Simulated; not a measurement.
Consider the following.

```
AlP
1.0
    0.00000     2.68946     2.68946
    2.97677     0.00000     2.68946
    2.97677     2.68946     0.00000
P Al
1 1
Direct
  0.25000   0.25000   0.25000
  0.00000   0.00000   0.00000
```

No spin polarisation.

All numbers come from PBE/PAW, no spin-orbit coupling, earlier PAW set. k-mesh 10×10×10 (Γ-centred); smearing 0.05 eV (Fermi–Dirac).

Problem. Predict the band gap, smallest direct gap, gap character and electron mass.

Solution. 
- Band gap = 1.34 eV
- Smallest direct gap = 2.53 eV
- Gap character = indirect, Γ → X
- Electron mass = 0.29 mₑ along x, 0.26 mₑ along y, 0.90 mₑ along z (at X)

Load acts through the strain it causes; cell and atoms are relaxed under it. Effective masses come from finite differences of ±0.01 Å⁻¹. Stability under load was not tested beyond the relaxation. The cell was made from AlP in the zinc blende structure (space group F-43m, No. 216) by this change: uniaxial stress, 8 GPa tension along x.
